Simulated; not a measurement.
# F on the 1x1 (110) surface of 3C silicon carbide (cut with top plane C + Si), one in a 2x2 cell, started at the site 'bridge C-Si (span 3.9 Å)'

These are r2SCAN, at the PBE geometry (plane waves to 500 eV, PAW) values and carry that method's errors.

Slab: 49 atoms, 7.7 Å thick at the start under the adsorbate (thin: gaps and levels are the slab's own); k 3x3x1, smearing 0.01 eV, dipole-corrected; single point; no symmetry held, on the structure that PBE left; spin-polarised, ending with about 1.0 μB a cell; orders that need a larger cell were not tried, no spin-orbit, no U, no dispersion correction. The program's check for a lower electronic state was not made. At the end it is bonded to Si. In PBE it is, or lies within 0.03 eV of, the lowest of the starts that converged; the order may differ at this level.

```yaml
adsorption energy against ½ F2(g) at the same level: -4.59 eV
change_of_the_step_from_the_bottom_to_the_top_vacuum_level_against_the_clean_slab: 0.31 eV
height of the binding atom over the mean of the host atoms within 0.3 Å of the top one: 1.479 Å
magnetic_moment_of_the_cell: 1.00 μB
nearest_host_atoms_of_the_binding_atom: Si at 1.61 Å, C at 2.81 Å, C at 2.82 Å
note: the adsorbate left its starting site by 1.1 Å
cost: roughly 10 core-minutes
```

A negative adsorption energy means that the adsorbate is more stable on the surface than in its reference.
